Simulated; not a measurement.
# A computed series for KNbO3: pressure series

Take KNbO₃ in the cubic perovskite structure (space group Pm-3m, No. 221; a = 3.9962 Å) as the base.

Cell and atoms are relaxed at each pressure.

Level of theory: plane-wave PAW DFT at the r2SCAN level (unnamed code 500 eV), without spin-orbit coupling.

```json
[
 {"pressure (GPa)": "-2", "band gap (eV)": "1.92"},
 {"pressure (GPa)": "-1", "band gap (eV)": "1.94"},
 {"pressure (GPa)": "0", "band gap (eV)": "1.95"},
 {"pressure (GPa)": "3", "band gap (eV)": "1.98"},
 {"pressure (GPa)": "7", "band gap (eV)": "?"},
 {"pressure (GPa)": "15", "band gap (eV)": "2.10"}
]
```

Question: Fit E_g = E₀ + αP + βP² to the rows shown and predict the withheld row.

Answer: Least squares on the printed values gives E₀ = 1.95 eV, α = 11.7 meV/GPa, β = -0.11 meV/GPa² (largest residual 0.00 eV); this predicts 2.02 eV, and the run gives 2.03 eV, in agreement.

Load acts through the strain it causes; cell and atoms are relaxed under it. Whether these cells are dynamically stable was not tested. Competing high-pressure phases were not computed. Many cubic perovskites are stable only at high temperature; tilts and polar distortions were not tested. This is not the structure that KNbO3 has at room temperature and ambient pressure.
